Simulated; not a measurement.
BaTiO3 under a change: pressure 15 GPa

The reference is BaTiO₃ (space group P4mm, No. 99; a = 3.972 Å, c = 4.113 Å).

The change: a hydrostatic pressure of 15 GPa.

Calculations: r2SCAN (PAW, spin-orbit coupling left out). k-mesh 8×8×8 (Γ-centred); smearing 0.05 eV (Fermi–Dirac).

- Volume per atom = 11.87 Å³ (base 12.98 Å³)
- Density = 6.52 g/cm³ (base 5.97 g/cm³)
- Shortest interatomic distance = 1.950 Å (base 1.821 Å)
- Enthalpy H = E + PV relative to the base's energy = +1.16 eV/atom
- Band gap = 2.35 eV (base 2.23 eV)
- Gap character = indirect, R → Γ

Load acts through the strain it causes; cell and atoms are relaxed under it. No phonon test of stability was made. No other phases were tried under pressure. The final runs are not spin-polarised. Between 7 GPa and 15 GPa the polar tetragonal cell turns cubic (Pm-3m), with Ti at the centre of its octahedron, so the values at 15 GPa are those of the cubic perovskite. Labels are those of the standard path for the cell's own space group.
